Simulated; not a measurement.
A run: Mg with a change (Si on a Mg site, symmetric start); Kohn–Sham DFT with the PBE functional, run with PAW and 420 eV plane waves, no SOC, earlier PAW set.

Input:

Input:
```yaml
crystal:
  lattice:
    - [6.3723282505, 0, -5.2234923267]
    - [-3.1861641252, 5.5185981461, 0]
    - [6.3723282505, 0, 5.2234923267]
  atoms:
    - { symbol: Si, position: [0.7083333333, 0.3333333333, 0.4583333333] }
    - { symbol: Mg, position: [0.7083333333, 0.8333333333, 0.4583333333] }
    - { symbol: Mg, position: [0.9583333333, 0.3333333333, 0.7083333333] }
    - { symbol: Mg, position: [0.9583333333, 0.8333333333, 0.7083333333] }
    - { symbol: Mg, position: [0.2083333333, 0.3333333333, 0.9583333333] }
    - { symbol: Mg, position: [0.2083333333, 0.8333333333, 0.9583333333] }
    - { symbol: Mg, position: [0.4583333333, 0.3333333333, 0.2083333333] }
    - { symbol: Mg, position: [0.4583333333, 0.8333333333, 0.2083333333] }
    - { symbol: Mg, position: [0.0416666667, 0.1666666667, 0.2916666667] }
    - { symbol: Mg, position: [0.0416666667, 0.6666666667, 0.2916666667] }
    - { symbol: Mg, position: [0.2916666667, 0.1666666667, 0.5416666667] }
    - { symbol: Mg, position: [0.2916666667, 0.6666666667, 0.5416666667] }
    - { symbol: Mg, position: [0.5416666667, 0.1666666667, 0.7916666667] }
    - { symbol: Mg, position: [0.5416666667, 0.6666666667, 0.7916666667] }
    - { symbol: Mg, position: [0.7916666667, 0.1666666667, 0.0416666667] }
    - { symbol: Mg, position: [0.7916666667, 0.6666666667, 0.0416666667] }
basis: { ecutwfc: 420, ecutrho_ratio: 4, xc_grid: 2, fft_grid_basis: typed }
kpoints: { mp_grid: { grid: [6, 6, 6] } }
hamiltonian:
  xc: pbe
  dispersion: none
  pseudopotentials: { paw: { folder: ./paw }, kind: paw }
scf: { occupations: { method: fermi_dirac, width: 0.05 }, convergence: { dr2_threshold: 0.0000000016 } }
relax: { f_tol: 0.02, max_steps: 45 }
output: { forces: true, stress: true }
checkpoint: { write: state.ck, write_every: 1000 }
```

Output (explanatory and most iteration lines left out):

```
Relaxation: its limit of steps is 45 (relax.max_steps)
Pseudopotential: Si, paw, valence charge 4
Pseudopotential: Mg, paw, valence charge 10
Crystal: 16 atoms, lattice volume = 367.382 Å³
Basis set: ecut = 420 eV, 7209 PW (Γ), exchange–correlation on 120×90×120 points (8 copies of the dense FFT grid, shifted against one another)
Bands: 93, of which v1, the nominal top of the filled ones, is band 77 counted from 1 (76 counted from 0)
Symmetry: 4 space group operations
Space group: Imm2 (ITA 44), of the structure as read, at distance tolerance 7.2e-5 Å
k-points: 46 of 216 (time reversal used)
Functional: x = pbe(κ = 0.804, μ = 0.2195149727645171), c = pbe(β = 0.06672455060314922)
SCF iter   1: F=—  HF=-29492.523796 eV  |F-HF|=—  |Δ(HF+E_count)|=         —  Δρ=1.35e-2  dr2=1.16e0  ethr=3.10e-3  ⟨swp⟩=8.8  Hψ=17794  notcnv=0  defer=35
SCF iter   2: F=—  HF=-29492.510618 eV  |F-HF|=—  |Δ(HF+E_count)|=   1.32e-2  Δρ=9.70e-3  dr2=6.03e-1  ethr=7.54e-4  ⟨swp⟩=2.0  Hψ=5213  notcnv=0  defer=180
SCF 1 converged in 9 iterations: F = -29492.411998 eV  dr2 = 5.81e-10
relax step   1: F+E_penalty+E_count = -29492.41199797 eV  Δ(F+E_penalty+E_count) = +0.000e0 eV  max|allowed force component| = 2.187e-1 eV/Å  Δτ_max = 0.0000 Å  (9 SCF iters, accepted)
Crystal: 16 atoms, lattice volume = 367.382 Å³
SCF iter   1: F=—  HF=-29492.476830 eV  |F-HF|=—  |Δ(HF+E_count)|=         —  Δρ=1.27e-3  dr2=3.97e-2  ethr=2.78e-5  ⟨swp⟩=2.0  Hψ=14991  notcnv=0  defer=198
SCF iter   2: F=—  HF=-29492.473184 eV  |F-HF|=—  |Δ(HF+E_count)|=   3.65e-3  Δρ=7.95e-4  dr2=1.67e-2  ethr=2.58e-5  ⟨swp⟩=1.0  Hψ=4081  notcnv=0  defer=198
SCF 2 converged in 8 iterations: F = -29492.470628 eV  dr2 = 8.66e-11
relax step   2: F+E_penalty+E_count = -29492.47062833 eV  Δ(F+E_penalty+E_count) = -5.863e-2 eV  max|allowed force component| = 3.186e-2 eV/Å  Δτ_max = 0.0609 Å  (8 SCF iters, accepted)
Crystal: 16 atoms, lattice volume = 367.382 Å³
SCF iter   1: F=—  HF=-29492.472071 eV  |F-HF|=—  |Δ(HF+E_count)|=         —  Δρ=2.16e-4  dr2=7.72e-4  ethr=9.94e-6  ⟨swp⟩=4.0  Hψ=7753  notcnv=0  defer=198
SCF iter   2: F=—  HF=-29492.472036 eV  |F-HF|=—  |Δ(HF+E_count)|=   3.41e-5  Δρ=1.32e-4  dr2=2.65e-4  ethr=5.01e-7  ⟨swp⟩=1.8  Hψ=4980  notcnv=0  defer=198
SCF 3 converged in 7 iterations: F = -29492.472061 eV  dr2 = 2.49e-10
relax step   3: F+E_penalty+E_count = -29492.47206106 eV  Δ(F+E_penalty+E_count) = -1.433e-3 eV  max|allowed force component| = 6.972e-3 eV/Å  Δτ_max = 0.0138 Å  (7 SCF iters, accepted)
SCF converged after 7 iterations
Free energy (F): -29492.472061 eV
Internal energy: -29492.423134 eV  (E = F + TS)
E sigma→0 (E₀):  -29492.447598 eV
Entropy (-TS):   -0.048927 eV (-3.058 meV/atom)
Fermi energy:    5.627182 eV
--- Forces (eV/Å), atoms counted from 1 ---
  atom   1  Si    -0.00697197    -0.00402527     0.00000000
  atom   2  Mg     0.00036737     0.00021210     0.00000000
  atom   3  Mg     0.00308943    -0.00088396     0.00000000
  atom   4  Mg     0.00077918     0.00311750     0.00000000
  atom   5  Mg     0.00180871     0.00104426    -0.00000000
  atom   6  Mg     0.00557146     0.00321668    -0.00000000
  atom   7  Mg     0.00530045     0.00300428    -0.00000000
  atom   8  Mg     0.00525201     0.00308818     0.00000000
  atom   9  Mg    -0.00088660    -0.00051670     0.00083986
  atom  10  Mg    -0.00089078    -0.00050947     0.00083986
  atom  11  Mg    -0.00565573    -0.00326534     0.00526410
  atom  12  Mg    -0.00016518    -0.00009537    -0.00085096
  atom  13  Mg    -0.00088660    -0.00051670    -0.00083986
  atom  14  Mg    -0.00089078    -0.00050947    -0.00083986
  atom  15  Mg    -0.00565573    -0.00326534    -0.00526410
  atom  16  Mg    -0.00016518    -0.00009537     0.00085096
--- Stress (GPa, compression-positive) ---
       -1.343319      -0.083758      -0.000000
       -0.083758      -1.246604       0.000000
       -0.000000       0.000000      -1.278602
  P = ⅓ Tr σ = -1.2895 GPa (-12.895 kbar)
--- Relaxed structure (3 steps of the walk, 3 accepted, 0 SCFs on fresh bases) ---
  atoms:
    - { symbol: Si, position: [0.7075055475108183, 0.3325055475108182, 0.4575055475108183] }
    - { symbol: Mg, position: [0.7057325216431214, 0.8307325216431214, 0.4557325216431214] }
    - { symbol: Mg, position: [0.9529389026471222, 0.3318413880528978, 0.7029389026471222] }
    - { symbol: Mg, position: [0.9529389026471221, 0.824036417241346, 0.7029389026471221] }
    - { symbol: Mg, position: [0.2092312203934057, 0.3342312203934056, 0.9592312203934059] }
    - { symbol: Mg, position: [0.21147012954003486, 0.8364701295400347, 0.9614701295400351] }
    - { symbol: Mg, position: [0.46479519126822433, 0.3371588507691798, 0.21479519126822433] }
    - { symbol: Mg, position: [0.46479519126822433, 0.8424315317672689, 0.21479519126822433] }
    - { symbol: Mg, position: [0.03507127976839031, 0.16851034705417015, 0.2954897104731021] }
    - { symbol: Mg, position: [0.03507127976839028, 0.6620506431873221, 0.295489710473102] }
    - { symbol: Mg, position: [0.29575000858908174, 0.16829388267783668, 0.540837756766592] }
    - { symbol: Mg, position: [0.2888763474867658, 0.6664413236216343, 0.5440062997565033] }
    - { symbol: Mg, position: [0.545489710473102, 0.16851034705417012, 0.7850712797683903] }
    - { symbol: Mg, position: [0.5454897104731021, 0.6620506431873222, 0.7850712797683904] }
    - { symbol: Mg, position: [0.790837756766592, 0.16829388267783668, 0.045750008589081737] }
    - { symbol: Mg, position: [0.7940062997565032, 0.6664413236216344, 0.03887634748676588] }
```

The cell is small, so the values are those of an ordered compound at a high defect concentration; dilute-limit values will differ. The defect started on the symmetric site and kept its symmetry, so it may sit on a saddle. The final runs are not spin-polarised. The cell was made from Mg in the hcp (Mg type) structure (space group P6_3/mmc, No. 194) by this change: Si on a Mg site. The defect cell is not spin-polarised.
